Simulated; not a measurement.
## TeO2 (Pbca, No. 61; start mp-2125; structure not from a measured cell)

All values below come from PBEsol (PAW).

Run with plane-wave cutoff 500 eV, 8×8×4 k mesh (along the axes of the cell as run), gaussian smearing 0.02 eV, scalar-relativistic PAW data made under PBE.

Cell: relaxed at this level.

For TeO2 (Pbca, No. 61; start mp-2125; structure not from a measured cell), the volume per atom comes out as 15.17 Å³/atom and the band gap is 2.07 eV (on the SCF k mesh).

Note: the relaxation could not lower the start's symmetry, so the cell can be a saddle point above a distorted one.

Spin–orbit coupling is not included.

Static lattice: no zero-point or thermal effects.

A start named mp-… is a Materials Project structure, which need not be a measured phase.
